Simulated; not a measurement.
## What x(Hf) = 0.5, 12 atoms, Pmmn does to ZrO2

Base system: ZrO$_{2}$ in the fluorite structure (space group Fm-3m, No. 225; a = 5.0893 Å).

The other end (x = 1) is HfO2 in the fluorite structure (space group Fm-3m, No. 225): 10.79 Å³/atom, gap 4.30 eV; this end may not be an ambient phase.

Now apply this change: a fraction x = 0.5 of the Zr sites is given to Hf, ordered in a cell of 12 atoms (starting symmetry Pmmn) and fully relaxed.

All numbers come from r2SCAN (PAW, without spin-orbit coupling). Settings: 9×7×5 k-points, 0.05 eV Fermi–Dirac smearing, for the changed cell.

Volume per atom: 10.89 Å³ (base 10.98 Å³)
Density: 8.48 g/cm³ (base 6.21 g/cm³)
Shortest interatomic distance: 2.189 Å (base 2.204 Å)
Band gap: 3.96 eV (base 3.89 eV)
Gap character (in this cell's own zone, which can be folded): direct at Γ
Mixing energy: 0 meV/atom
Bowing parameter b of this ordering, from Eg = [1−x] Eg[0] + x Eg[1] − b x [1−x]: 0.5 eV
Mean first-shell distances: Zr–O 2.202 Å (end compound 2.204 Å), Hf–O 2.192 Å (end compound 2.190 Å)

Final structure:

```xyz
12
Lattice="3.5877 0.0000 0.0000 0.0000 5.0738 0.0000 0.0000 0.0000 7.1758" Properties=species:S:1:pos:R:3 pbc="T T T"
Hf     0.0000     0.0000     6.2834
Zr     1.7938     2.5369     4.4893
Zr     0.0000     0.0000     2.6865
Hf     1.7938     2.5369     0.8924
O      1.7938     3.8105     6.2876
O      0.0000     1.2633     4.4937
O      1.7938     3.8001     2.6821
O      0.0000     1.2736     0.8882
O      1.7938     1.2633     6.2876
O      0.0000     3.8105     4.4937
O      1.7938     1.2736     2.6821
O      0.0000     3.8001     0.8882
```

Each cell is one ordered arrangement of few atoms, which overstates ordering effects compared with a random alloy. With Hf present, leaving out spin-orbit coupling can change the band edges. Whether these cells are dynamically stable was not tested. This is not the structure that ZrO2 has at room temperature and ambient pressure. This is not the structure that HfO2 has at room temperature and ambient pressure. k-point labels follow each cell's own Brillouin zone.
